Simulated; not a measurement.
For L1₀ (CuAu-type) CoPt, revPBE (PAW) gives:

* **equilibrium lattice constant a**: 2.707 Å
* **lattice parameter c**: 3.753 Å
* **enthalpy of formation**: -0.097 eV/atom
* **magnetic moment on the Co site**: 1.99 μB

Question: What does B3LYP (VWN-RPA form) (plane waves, PAW) give for the same quantities?

Answer: 
- lattice constant a: 2.837 Å (grows by 4.8 %)
- lattice parameter c: 3.665 Å (shrinks by 2.3 %)
- formation enthalpy: -0.449 eV/atom (moves by -0.352 eV/atom)
- magnetic moment on the Co site: 2.39 μB (goes up by 0.40 μB)

For comparison: lattice constant a 2.694 Å (measured, temperature not stated, not corrected to a static lattice, P4/mmm two-atom cell, a_fct/√2; as tabulated in Karoui et al. (2013), arXiv:1204.5845); lattice parameter c 3.707 Å (measured, temperature not stated, not corrected to a static lattice; as tabulated in Karoui et al. (2013), arXiv:1204.5845).

B3LYP was made for molecules and is outside its domain in a metal: its correlation part misses the uniform electron gas limit. Its energy here is still slightly lower at a larger volume than at the cell of zero pressure, so another magnetic or orbital state may lie close by or lower.

Changes are worked out from the printed values.

Unless a cell is named, each level is at its own relaxed cell (revPBE 13.75, B3LYP (VWN-RPA form) 14.75 Å³/atom).

Levels without +SOC leave out spin–orbit coupling, which shifts energies and cells of such heavy elements.

Spin-polarised runs: revPBE (parallel moments), B3LYP (VWN-RPA form) (parallel moments).

The program's density-functional and Hartree–Fock values are scalar-relativistic unless marked +SOC, with PAW data made under PBE.
